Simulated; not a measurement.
Base system: NaF in the rock salt structure (space group Fm-3m, No. 225; a = 4.701 Å). Axes: x, y, z lie along the cube axes.

The values are results of PBE (PAW, scalar-relativistic without spin-orbit coupling), not measurements.

Before the change:

```
Property             Value
-------------  -----------
Band gap           6.09 eV
Gap character  direct at Γ
```

It is then changed as follows: biaxial strain −0.50 %, plane normal [001], relaxed out of plane (Cartesian); in-plane vectors clamped, the third vector and the atoms free.

Estimate the effect on the band gap and gap character.

The band gap goes up by 0.04 eV (6.09 eV → 6.13 eV); the gap character remains direct at Γ.

Stability against distortions was not tested. k-point labels follow each cell's own Brillouin zone.
